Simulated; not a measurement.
A thermal frame of MoS2 (2H layers), cell Mo32S64, begun in the crystal structure [in the run: it stayed crystalline; mean temperature 953 K (target 940 K); density 4.85 g/cm³, volume +3 % from the start crystal's], from MD with PBE + D3(BJ) at 940 K. Computed with PBE + D3(BJ) (plane waves, PAW).

| Quantity | Result |
|---|---|
| plane-wave cutoff | 420 eV |
| k-points | Γ only |
| Fermi-Dirac width | 0.081 eV |
| spin | not polarised; no spin-orbit coupling |

A check of the k-sampling: on the last frame of the same run a denser mesh moved the PBE + D3(BJ) forces by 0.031 eV/Å rms, the static pressure by -0.35 GPa and the free energy by -14 meV/atom.

```yaml
crystal:
  lattice:
    - [12.66188, 0.00000, 0.00000]
    - [0.00000, 11.04505, 0.00000]
    - [0.00000, 0.00000, 12.54093]
  atoms:
    - { symbol: S, position: [0.12265, 0.07524, 0.39935] }
    - { symbol: S, position: [0.98741, 0.13578, 0.87758] }
    - { symbol: S, position: [0.99342, 0.13692, 0.64008] }
    - { symbol: S, position: [0.11084, 0.08147, 0.15876] }
    - { symbol: S, position: [0.00737, 0.34162, 0.39506] }
    - { symbol: S, position: [0.12128, 0.40811, 0.90155] }
    - { symbol: S, position: [0.13417, 0.40450, 0.64677] }
    - { symbol: S, position: [0.00142, 0.30832, 0.13653] }
    - { symbol: Mo, position: [0.12491, 0.06492, 0.76449] }
    - { symbol: Mo, position: [0.99567, 0.16715, 0.27987] }
    - { symbol: Mo, position: [0.01418, 0.31222, 0.76766] }
    - { symbol: Mo, position: [0.11979, 0.41637, 0.26646] }
    - { symbol: S, position: [0.12353, 0.58835, 0.37043] }
    - { symbol: S, position: [0.99608, 0.65840, 0.88876] }
    - { symbol: S, position: [0.00029, 0.64647, 0.62518] }
    - { symbol: S, position: [0.11396, 0.57377, 0.12383] }
    - { symbol: S, position: [0.99655, 0.82147, 0.38146] }
    - { symbol: S, position: [0.12775, 0.91256, 0.87320] }
    - { symbol: S, position: [0.14272, 0.90674, 0.63332] }
    - { symbol: S, position: [0.00328, 0.84354, 0.12989] }
    - { symbol: Mo, position: [0.12805, 0.56354, 0.76687] }
    - { symbol: Mo, position: [0.99571, 0.66527, 0.25544] }
    - { symbol: Mo, position: [0.00166, 0.81075, 0.75096] }
    - { symbol: Mo, position: [0.11251, 0.91289, 0.26929] }
    - { symbol: S, position: [0.37737, 0.09349, 0.37846] }
    - { symbol: S, position: [0.25071, 0.14247, 0.89695] }
    - { symbol: S, position: [0.24244, 0.14084, 0.64786] }
    - { symbol: S, position: [0.36361, 0.09239, 0.12914] }
    - { symbol: S, position: [0.24746, 0.33676, 0.38158] }
    - { symbol: S, position: [0.38377, 0.40369, 0.89997] }
    - { symbol: S, position: [0.38882, 0.39864, 0.63379] }
    - { symbol: S, position: [0.25480, 0.33159, 0.13684] }
    - { symbol: Mo, position: [0.37107, 0.06358, 0.75730] }
    - { symbol: Mo, position: [0.23784, 0.16589, 0.26723] }
    - { symbol: Mo, position: [0.25447, 0.32820, 0.76429] }
    - { symbol: Mo, position: [0.37540, 0.42224, 0.25286] }
    - { symbol: S, position: [0.37371, 0.59022, 0.38129] }
    - { symbol: S, position: [0.26265, 0.64355, 0.87684] }
    - { symbol: S, position: [0.26251, 0.63828, 0.64783] }
    - { symbol: S, position: [0.37622, 0.57143, 0.13117] }
    - { symbol: S, position: [0.24134, 0.83561, 0.38440] }
    - { symbol: S, position: [0.37325, 0.89751, 0.87627] }
    - { symbol: S, position: [0.37467, 0.89301, 0.64071] }
    - { symbol: S, position: [0.24260, 0.83017, 0.14391] }
    - { symbol: Mo, position: [0.39148, 0.56308, 0.76232] }
    - { symbol: Mo, position: [0.25388, 0.66662, 0.25382] }
    - { symbol: Mo, position: [0.25820, 0.81191, 0.75481] }
    - { symbol: Mo, position: [0.37164, 0.93019, 0.25783] }
    - { symbol: S, position: [0.60557, 0.10019, 0.39284] }
    - { symbol: S, position: [0.48349, 0.16420, 0.87680] }
    - { symbol: S, position: [0.48971, 0.15213, 0.64175] }
    - { symbol: S, position: [0.63117, 0.08684, 0.13999] }
    - { symbol: S, position: [0.51244, 0.34185, 0.37262] }
    - { symbol: S, position: [0.60782, 0.39595, 0.88316] }
    - { symbol: S, position: [0.62719, 0.39529, 0.64372] }
    - { symbol: S, position: [0.50757, 0.33636, 0.12491] }
    - { symbol: Mo, position: [0.62409, 0.06084, 0.76037] }
    - { symbol: Mo, position: [0.49983, 0.17555, 0.25488] }
    - { symbol: Mo, position: [0.48993, 0.31921, 0.76365] }
    - { symbol: Mo, position: [0.63120, 0.43487, 0.24535] }
    - { symbol: S, position: [0.61846, 0.59068, 0.38324] }
    - { symbol: S, position: [0.52680, 0.66022, 0.89377] }
    - { symbol: S, position: [0.51326, 0.64437, 0.63854] }
    - { symbol: S, position: [0.61302, 0.61072, 0.12288] }
    - { symbol: S, position: [0.49389, 0.81907, 0.38180] }
    - { symbol: S, position: [0.63187, 0.88690, 0.88125] }
    - { symbol: S, position: [0.61933, 0.90233, 0.62902] }
    - { symbol: S, position: [0.48384, 0.84124, 0.12747] }
    - { symbol: Mo, position: [0.63276, 0.57378, 0.76539] }
    - { symbol: Mo, position: [0.49264, 0.67925, 0.25616] }
    - { symbol: Mo, position: [0.49899, 0.81468, 0.75943] }
    - { symbol: Mo, position: [0.61717, 0.91745, 0.27200] }
    - { symbol: S, position: [0.86515, 0.08124, 0.40032] }
    - { symbol: S, position: [0.74783, 0.13846, 0.88310] }
    - { symbol: S, position: [0.74960, 0.15121, 0.64282] }
    - { symbol: S, position: [0.85839, 0.07805, 0.14761] }
    - { symbol: S, position: [0.75353, 0.36334, 0.38460] }
    - { symbol: S, position: [0.87955, 0.39770, 0.87497] }
    - { symbol: S, position: [0.88851, 0.40556, 0.62357] }
    - { symbol: S, position: [0.75105, 0.32401, 0.13395] }
    - { symbol: Mo, position: [0.87250, 0.04397, 0.76305] }
    - { symbol: Mo, position: [0.74470, 0.17089, 0.27534] }
    - { symbol: Mo, position: [0.74789, 0.30825, 0.77098] }
    - { symbol: Mo, position: [0.87924, 0.41960, 0.25811] }
    - { symbol: S, position: [0.86780, 0.58565, 0.38388] }
    - { symbol: S, position: [0.77066, 0.64216, 0.87380] }
    - { symbol: S, position: [0.73905, 0.64625, 0.63390] }
    - { symbol: S, position: [0.87524, 0.58505, 0.11946] }
    - { symbol: S, position: [0.74582, 0.84094, 0.39197] }
    - { symbol: S, position: [0.88420, 0.88868, 0.88987] }
    - { symbol: S, position: [0.87893, 0.89630, 0.63194] }
    - { symbol: S, position: [0.75055, 0.84653, 0.14692] }
    - { symbol: Mo, position: [0.87642, 0.55986, 0.74781] }
    - { symbol: Mo, position: [0.74061, 0.67598, 0.24985] }
    - { symbol: Mo, position: [0.74929, 0.80658, 0.74210] }
    - { symbol: Mo, position: [0.86716, 0.91035, 0.26887] }
```

**Question.** Give the forces on atoms 7, 10, 17, 19, 22, 25, 29, 36, 37, 44, 48, 54, 60, 69, 77, 79 (eV/Å), the Kohn-Sham gap at the supercell's Γ point.

**Answer.** 
```csv
atom,Fx Fy Fz
S7,-0.464 -0.437 -1.470
Mo10,-1.308 -0.672 -0.437
S17,-0.937 -0.183 1.719
S19,-1.643 -0.815 -0.310
Mo22,-0.681 0.358 -1.797
S25,-0.569 -0.011 0.841
S29,0.633 0.269 0.809
Mo36,1.099 -1.557 1.959
S37,-0.038 -0.670 0.070
S44,-0.009 1.507 -1.159
Mo48,-0.602 -1.998 0.353
S54,2.497 0.761 1.115
Mo60,-0.908 -0.826 0.933
Mo69,-0.769 -3.114 -0.039
S77,-0.693 -1.540 -0.394
S79,-0.594 -2.082 1.252
```
Kohn-Sham gap at the supercell's Γ point: 0.74 eV
